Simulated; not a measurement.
**O on the 1x1 (10-10) surface of wurtzite AlN (cut with top plane Al + N), one in a 1x1 cell, started at the site 'hollow Al'**

Host crystal: wurtzite AlN, with a band gap (PBE, scalar-relativistic without spin-orbit coupling).

Method: PBE (plane waves to 420 eV, PAW).

Set-up: 17 atoms, 8.9 Å thick at the start under the adsorbate (thin: gaps and levels are the slab's own); mesh 6x4x1; 0.01 eV smearing; dipole correction on; 8 atoms held, the rest relaxed; no symmetry held; spin-polarised, no spin-orbit, no U, no dispersion correction. The starting moment vanished. At the end it is bonded to 2 Al + N. In PBE this state lies 0.07 eV over the lowest of the starts that converged ('top N', where the adsorbate paired with a surface N atom).

```
Property                                                                                                             Value
---------------------------------------------------------------------------------------------  ---------------------------
energy of the end state, in which the adsorbate paired with a surface N atom, against ½ O2(g)                     -593 meV
gap of the slab on its k-mesh                                                                                      2.54 eV
highest filled level below the top vacuum level                                                                    6.04 eV
change of the step from the bottom to the top vacuum level, against the clean slab                                 0.43 eV
energy released by relaxation                                                                                      1.67 eV
height of the binding atom over the mean of the host atoms within 0.3 Å of the top one                             86.3 pm
magnetic moment of the cell                                                                                        0.00 μB
largest move of a host atom                                                                                         0.49 Å
cost                                                                                           very roughly 8 core-minutes
```

A negative adsorption energy means that the adsorbate is more stable on the surface than in its reference.
